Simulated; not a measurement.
An unnamed-code run: InBi with a change (tensor shear ε_xy = +0.71 %); PBE-D3(BJ) (unnamed code; PAW; 420 eV plane waves; no SOC), earlier PAW set.

Input:

Unnamed-code input:
```yaml
crystal:
  lattice:
    - [4.9221379044, 0.0349471791, 0]
    - [0.0349471791, 4.9221379044, 0]
    - [0, 0, 4.860124054]
  atoms:
    - { symbol: In, position: [0, 0, 0] }
    - { symbol: In, position: [0.5, 0.5, 0] }
    - { symbol: Bi, position: [0, 0.5, 0.4034329659] }
    - { symbol: Bi, position: [0.5, 0, 0.5965670341] }
basis: { ecutwfc: 420, ecutrho_ratio: 4, xc_grid: 2, fft_grid_basis: typed }
kpoints: { mp_grid: { grid: [12, 12, 12] } }
hamiltonian:
  xc: pbe
  dispersion: d3bj
  pseudopotentials: { paw: { folder: ./paw }, kind: paw }
scf: { occupations: { method: fermi_dirac, width: 0.1 }, convergence: { dr2_threshold: 0.0000000004 } }
relax: { f_tol: 0.005, max_steps: 50 }
output: { forces: true, stress: true }
checkpoint: { write: state.ck, write_every: 1000 }
```

Output:

```
Relaxation: its limit of steps is 50 (relax.max_steps)
WARN dft: RAYON_NUM_THREADS=1 ignored (pool sized by the plan → 1); use --threads N
Pseudopotentials: kind: paw
Pseudopotential: In, paw, valence charge 13
Pseudopotential: Bi, paw, valence charge 15
Functional definition: PBE
Crystal: 4 atoms, lattice volume = 117.742 Å³
Basis set: ecut = 420 eV, 2309 PW (Γ), exchange–correlation on 72×72×72 points (8 copies of the dense FFT grid, shifted against one another)
Bands: 34, of which v1, the nominal top of the filled ones, is band 28 counted from 1 (27 counted from 0)
Symmetry: 8 space group operations
Space group: Cmme (ITA 67), of the structure as read, at distance tolerance 4.9e-5 Å
k-points: 301 of 1728
Initial density: superposition of atomic densities (chi_scale 0.1, normalization cell, long waves kept (reshape's long-wave potential 0.00 eV rms))
Initial wavefunctions: pseudopotential atomic-orbital guess
Eigensolver: davidson
Functional: x = pbe(κ = 0.804, μ = 0.2195149727645171), c = pbe(β = 0.06672455060314922)
SCF iter   1: F=—  HF=-35996.101511 eV  |F-HF|=—  |Δ(HF+E_count)|=         —  Δρ=1.61e-2  dr2=6.29e-1  ethr=3.10e-3  ⟨swp⟩=7.5  Hψ=43988  notcnv=0
all-band conjugate gradients solve this SCF's bands
preconditioner: auto → Kerker (q_TF=auto, 2.410 Å⁻¹)
SCF iter   2: F=—  HF=-35995.990116 eV  |F-HF|=—  |Δ(HF+E_count)|=   1.11e-1  Δρ=1.00e-2  dr2=2.63e-1  ethr=1.12e-3  ⟨swp⟩=2.0  Hψ=14145  notcnv=0  defer=41
SCF iter   3: F=—  HF=-35995.922335 eV  |F-HF|=—  |Δ(HF+E_count)|=   6.78e-2  Δρ=1.54e-3  dr2=5.19e-3  ethr=4.69e-4  ⟨swp⟩=2.5  Hψ=17239  notcnv=0  defer=44
SCF iter   4: F=—  HF=-35995.922122 eV  |F-HF|=—  |Δ(HF+E_count)|=   2.13e-4  Δρ=6.07e-4  dr2=6.76e-4  ethr=9.27e-6  ⟨swp⟩=2.9  Hψ=17634  notcnv=0  defer=43
SCF iter   5: F=—  HF=-35995.922002 eV  |F-HF|=—  |Δ(HF+E_count)|=   1.20e-4  Δρ=2.16e-4  dr2=1.32e-4  ethr=1.21e-6  ⟨swp⟩=2.0  Hψ=13542  notcnv=0  defer=43
SCF iter   6: F=—  HF=-35995.921985 eV  |F-HF|=—  |Δ(HF+E_count)|=   1.66e-5  Δρ=5.34e-5  dr2=5.06e-6  ethr=2.36e-7  ⟨swp⟩=2.0  Hψ=12518  notcnv=0  defer=43
SCF iter   7: F=—  HF=-35995.921992 eV  |F-HF|=—  |Δ(HF+E_count)|=   6.65e-6  Δρ=1.49e-5  dr2=4.25e-7  ethr=9.04e-9  ⟨swp⟩=2.7  Hψ=17553  notcnv=0  defer=42
SCF iter   8: F=—  HF=-35995.921992 eV  |F-HF|=—  |Δ(HF+E_count)|=   7.95e-8  Δρ=3.47e-6  dr2=2.05e-8  ethr=7.59e-10  ⟨swp⟩=3.0  Hψ=19314  notcnv=0  defer=42
SCF iter   9: F=—  HF=-35995.921992 eV  |F-HF|=—  |Δ(HF+E_count)|=   3.48e-9  Δρ=9.96e-7  dr2=2.20e-9  ethr=3.66e-11  ⟨swp⟩=2.0  Hψ=12229  notcnv=0  defer=42
SCF iter  10: F=-35995.921992 eV  HF=-35995.921992 eV  |F-HF|=1.46e-11  |Δ(HF+E_count)|=  2.55e-10  Δρ=3.70e-7  dr2=3.00e-10  ethr=1.00e-12  ⟨swp⟩=4.6  Hψ=31147  notcnv=0
SCF 1 converged in 10 iterations: F = -35995.921992 eV  dr2 = 3.00e-10
relax step   1: F+E_penalty+E_count = -35995.92199197 eV  Δ(F+E_penalty+E_count) = +0.000e0 eV  max|allowed force component| = 1.893e-3 eV/Å  Δτ_max = 0.0000 Å  (10 SCF iters, accepted)
the relaxation is at rest under the 8 symmetry operations that the run kept from its start: a minimum is not shown …
SCF converged after 10 iterations
Free energy (F): -35995.921992 eV
Harris-Foulkes:  -35995.921992 eV  (|F-HF|=1.46e-11)
Internal energy: -35995.877954 eV  (E = F + TS)
E sigma→0 (E₀):  -35995.899973 eV
Entropy (-TS):   -0.044038 eV (-11.010 meV/atom)
Fermi energy:    10.590865 eV
--- Per-component energies (eV) ---
  E_band       = -229.589983
  E_kinetic    = 941.932412
  E_local      = -4580.709567  (includes V_loc(G=0)·N_el)
  E_nonlocal   = 1469.194295
  E_hartree    = 1758.894395
  E_xc         = -590.674363
  E_vxc        = -442.622102  (∫ρ·V_xc dr)
  E_paw        = -29739.849949  (= ΣΔE_a)
  E_vpaw       = -1135.174955  (= ΣTr[D̂ρ^β])
  E_aug_tail   = 0.000710  (compensation charges beyond the density's cutoff)
  E_ewald      = -5253.022705
  E_disp       = -1.643180  (pairwise vdW)
  E_smearing   = -0.044038  (= −TS)
  E_closure    = 0.000000  (closes the sum)
  Σ components = -35995.921992   (vs F -35995.921992, Δ=0.00e0)
  [band-id]    e_kinetic+e_local+e_nonlocal+2·e_hartree+e_vxc+e_vpaw+e_augmentation_tail = -229.590419   (vs E_band -229.589983, Δ=-4.36e-4)
--- Forces (eV/Å), atoms counted from 1 ---
  atom   1  In     0.00000000     0.00000000     0.00000000
  atom   2  In    -0.00000000     0.00000000    -0.00000000
  atom   3  Bi     0.00000000    -0.00000000    -0.00189318
  atom   4  Bi    -0.00000000    -0.00000000     0.00189318
  max |Σ_I F_I| component: 7.81e-18 eV/Å
--- Stress (GPa, compression-positive) ---
        0.017432      -0.299009      -0.000000
       -0.299009       0.017432       0.000000
       -0.000000       0.000000      -0.004190
  P = ⅓ Tr σ = 0.0102 GPa (0.102 kbar)
  The stress holds the Pulay correction. Without it, at fixed plane waves, as pw.x and ABINIT print it: P = -0.0106 GPa
  The stress includes an estimate of the error left by incomplete SCF convergence (largest component 0.0002 GPa).
--- Band table ---
  band table: none
--- Relaxed structure (1 steps of the walk, 1 accepted, 0 SCFs on fresh bases) ---
  F+E_penalty+E_count = -35995.92199197 eV   max|allowed force component| = 1.893e-3 eV/Å
  atoms:
    - { symbol: In, position: [0.0, 0.0, 0.0] }
    - { symbol: In, position: [0.5, 0.5, 0.0] }
    - { symbol: Bi, position: [0.0, 0.49999999999999994, 0.4034329659] }
    - { symbol: Bi, position: [0.49999999999999994, 0.0, 0.5965670341] }
```

The cells carry an imposed strain or load. No phonon test of stability was made. The cell was made from InBi (space group P4/nmm, No. 129) by this change: tensor shear ε_xy = +0.71 %.
